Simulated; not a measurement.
## Li on monolayer 1H WS2, one in a 3x3 cell, started at the site 'bridge S-S (span 3.2 Å)'

Host crystal: monolayer 1H WS2, with a band gap (PBE, scalar-relativistic without spin-orbit coupling).

Calculation: PBE (plane waves to 420 eV, PAW).

Model: 28-atom slab, 2x2x1 mesh, Fermi-Dirac 0.01 eV, dipole correction, 1 atoms held, the rest relaxed; held to the part of the start's symmetry that mesh and held atoms allow; spin-polarised, no spin-orbit, no U, no dispersion correction. The starting moment vanished. At the end it is bonded to 3 S + W. In PBE it is, or lies within 0.03 eV of, the lowest of the starts that converged.

```
Quantity                                                                                                                                          Value
--------------------------------------------------------------------------------------  ---------------------------------------------------------------
adsorption energy against an atom of bcc Li                                                                                                     0.23 eV
change of the step from the bottom to the top vacuum level, against the clean slab                                                             -1.34 eV
energy released by relaxation                                                                                                                   0.30 eV
height of the binding atom over the mean of the host atoms within 0.3 Å of the top one                                                          1.409 Å
magnetic moment of the cell                                                                                                                     0.00 μB
nearest host atoms of the binding atom                                                                            S at 2.35 Å, S at 2.35 Å, S at 2.35 Å
largest move of a host atom                                                                                                                      0.06 Å
note                                                                                    in the relaxation the adsorbate left its starting site by 0.9 Å
cost                                                                                                             about 30 core-minutes (a rough figure)
```

A negative adsorption energy means that the adsorbate is more stable on the surface than in its reference.
